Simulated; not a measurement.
The parent structure is HgSe in the zinc blende structure (space group F-43m, No. 216; a = 6.133 Å).

Structures relaxed with PBEsol (plane waves to 420 eV, PAW, without spin-orbit coupling).

Base:

Simulated powder pattern, Cu Kα1, λ = 1.54056 Å (kinematic, ideal powder, no thermal factors, no anomalous dispersion; the 14 strongest lines at most, above 2 %, up to 2θ = 90°):

| 2θ (°) | I/Imax (%) | hkl |
|---|---|---|
| 25.13 | 100 | (111) |
| 29.09 | 16 | (200) |
| 41.61 | 68 | (220) |
| 49.23 | 50 | (311) |
| 51.58 | 4.7 | (222) |
| 60.31 | 11 | (400) |
| 66.38 | 21 | (331) |
| 68.34 | 6.3 | (420) |
| 75.94 | 24 | (422) |
| 81.47 | 16 | (511) |

Now apply this change: Cd replaces 75.0 % of the Hg, ordered in a cell of 8 atoms (starting symmetry Cm) and fully relaxed.

Starting cell:

```
CELL_PARAMETERS angstrom
      0.00000    -3.04737    -3.04737
     -3.04737    -3.04737     6.09475
     -6.09475     3.04737    -3.04737
ATOMIC_POSITIONS crystal
  Se 0.43750 0.87500 0.81250
  Se 0.93750 0.87500 0.31250
  Se 0.18750 0.37500 0.06250
  Se 0.68750 0.37500 0.56250
  Cd 0.00000 0.00000 0.00000
  Hg 0.50000 0.00000 0.50000
  Cd 0.75000 0.50000 0.25000
  Cd 0.25000 0.50000 0.75000
```

**Question.** How do the reflections move or split?

**Answer.** 
Simulated powder pattern, Cu Kα1, λ = 1.54056 Å (kinematic, ideal powder, no thermal factors, no anomalous dispersion; the 14 strongest lines at most, above 2 %, up to 2θ = 90°):

```csv
2θ (°),d (Å),I/Imax (%),hkl
25.29,3.519,100,(2 0 -2)
29.28,3.048,4.4,(3 1 -1)
41.86,2.156,12,(020)
41.90,2.154,60,(1 1 -3)
49.54,1.838,16,(2 2 -2)
49.58,1.837,31,(313)
60.72,1.524,7.9,(6 2 -2)
60.78,1.523,3.9,(404)
66.87,1.398,16,(3 1 -5)
76.47,1.245,8.1,(1 3 -3)
76.53,1.244,12,(7 1 -5)
76.55,1.243,4.0,(2 0 -6)
82.07,1.173,5.4,(333)
82.15,1.172,5.4,(206)
```

The indices refer to each structure's own conventional cell; one index is shown for lines that coincide. The space group is now Cm (No. 8).

Each cell is one ordered arrangement of few atoms, which overstates ordering effects compared with a random alloy. No phonon test of stability was made. All final runs are without spin polarisation.

The program is a code for electronic structure.
